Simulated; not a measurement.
Run on Au (P-1, 2 atoms in the cell): zone-centre phonon calculation.

Level of theory: LDA (PW92), default PAW files made with PBE (plane waves).

```xyz
2
Lattice="2.8296 0.0000 0.0000 -0.0130 2.8343 0.0000 -1.1436 -1.1913 4.9486" Properties=species:S:1:pos:R:3 pbc="T T T"
Au     0.0911     0.0819     3.5924
Au     1.5818     1.5610     1.3562
```

Reference input (self-consistent single point, DFT, LDA (PW92), plane waves, default PAW files made with PBE): basis.ecutwfc = 420 eV; kpoints.mp_grid.grid = 12 12 7; hamiltonian.xc = lda; hamiltonian.pseudopotentials = {kind: paw} (the program's default PAW files); scf.occupations.method = gaussian; scf.occupations.width = 0.1 eV. This run's input differs from it in these lines:

Input:
```diff
@@ -16,7 +16,5 @@
 scf:
-  occupations: { method: gaussian, width: 0.1 }
-output:
-  forces: true
-  eigenvalues: true
-  stress: true
+  occupations: { method: gaussian, width: 0.2 }
+phonons:
+  method: dfpt
```

Log, with long lists cut:

```
SCF iter   1: F=—  HF=-25729.433517 eV  |F-HF|=—  |Δ(HF+E_count)|=         —  Δρ=8.19e-3  dr2=2.06e-2  ethr=1.77e-3  ⟨swp⟩=4.2  Hψ=42726  notcnv=0
all-band conjugate gradients solve this SCF's bands
preconditioner: auto → Kerker (q_TF=auto, 2.709 Å⁻¹)
SCF iter   2: F=—  HF=-25729.429707 eV  |F-HF|=—  |Δ(HF+E_count)|=   3.81e-3  Δρ=3.77e-3  dr2=3.64e-3  ethr=5.43e-5  ⟨swp⟩=2.0  Hψ=21132  notcnv=0
   [... lines left out ...]
SCF iter   6: F=—  HF=-25729.428492 eV  |F-HF|=—  |Δ(HF+E_count)|=   1.36e-6  Δρ=1.01e-5  dr2=6.14e-8  ethr=3.66e-9  ⟨swp⟩=2.4  Hψ=16744  notcnv=0
SCF iter   7: F=—  HF=-25729.428492 eV  |F-HF|=—  |Δ(HF+E_count)|=   5.33e-9  Δρ=1.82e-6  dr2=2.09e-9  ethr=1.62e-10  ⟨swp⟩=2.4  Hψ=17996  notcnv=0
SCF iter   8: F=—  HF=-25729.428492 eV  |F-HF|=—  |Δ(HF+E_count)|=  3.86e-10  Δρ=4.96e-7  dr2=1.37e-10  ethr=5.50e-12  ⟨swp⟩=2.3  Hψ=17530  notcnv=0
SCF iter   9: F=-25729.428492 eV  HF=-25729.428492 eV  |F-HF|=7.28e-12  |Δ(HF+E_count)|=  2.18e-11  Δρ=9.99e-8  dr2=3.47e-12  ethr=1.00e-12  ⟨swp⟩=5.9  Hψ=50119  notcnv=0
SCF 1 converged in 9 iterations: F = -25729.428492 eV  dr2 = 3.47e-12
DFPT response loops at Γ: preconditioner auto → Kerker (q_TF=auto, 2.709 Å⁻¹) (partly filled bands, converged f_vac=0.006) …
Free energy (F): -25729.428492 eV
Internal energy: -25729.415818 eV  (E = F + TS)
E sigma→0 (E₀):  -25729.422155 eV
Entropy (-TS):   -0.012674 eV (-6.337 meV/atom)
Fermi energy:    16.196636 eV
--- Phonons (Γ-DFPT): 3 representative perturbations + reference, on 506 of 1008 k-points (Σ response iterations 9) ---
  k mesh reduced under 1 symmetry operation, with k and −k counted as one. Each operation leaves every solved perturbation unchanged …
  ASR residual: 2.644e-4 → 0.000e0 eV/Å²; symmetrization residual: 7.769e-6 eV/Å²
  ASR residual per site (eV/Å²): 2.64e-4 2.64e-4
  Γ frequencies (cm⁻¹): 0.00 0.00 0.00 13.66 14.02 121.12
  non-analytic LO–TO correction: not included (Born effective charges unavailable; polar crystals: no LO–TO splitting at Γ)
```

The run converged in 9 iterations. 

Summary of the result:
| Property | Value |
|---|---|
| Free energy E − TS (on the zero of these files) | -25729.4285 eV |
| Fermi level (on the code's own zero) | 16.20 eV |
| Zone-centre frequencies (cm⁻¹; negative means imaginary) | 0, 0, 0, 14, 14, 121 |

The starting cell comes from a database of computed structures (which also holds hypothetical and non-ambient phases and stackings), without a prior relaxation at this level. Its lattice was rescaled by up to half a per cent. This is not gold's stable fcc structure. The cell is strongly stretched (pressure about -13 GPa in the reference run) and its atoms still feel forces of 0.17 eV/Å, so the frequencies are those of a structure away from its energy minimum, not of ordinary gold.

Cost on one core of a shared machine: roughly 70 s.
